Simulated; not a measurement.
Consider Al$_{2}$Au (space group Fm-3m, No. 225; relaxed with 0.1 eV smearing).

```yaml
crystal:
  lattice:
    - [0.00000, 3.03053, 3.03053]
    - [3.03053, 0.00000, 3.03053]
    - [3.03053, 3.03053, 0.00000]
  atoms:
    - { symbol: Al, position: [0.25000, 0.25000, 0.25000] }
    - { symbol: Al, position: [0.75000, 0.75000, 0.75000] }
    - { symbol: Au, position: [0.00000, 0.00000, 0.00000] }
```

Cartesian axes are those of the cell as printed.

Level of theory: DFT with PBE, PAW potentials and a 420 eV plane-wave cutoff, spin-orbit coupling left out.

Modification: a pure shear with ε_xy = ε_yx = 0.0200; the atoms relax in the strained cell.

**Question.** How does this affect the stress and largest internal atomic displacement?

**Answer.** The stress (xx, yy, zz, yz, xz, xy; compression positive) comes out as (-0.1, -0.1, 0.3, 0.0, 0.0, -2.0) GPa; the largest internal atomic displacement comes out as 0.038 Å.

Whether these cells are dynamically stable was not tested.
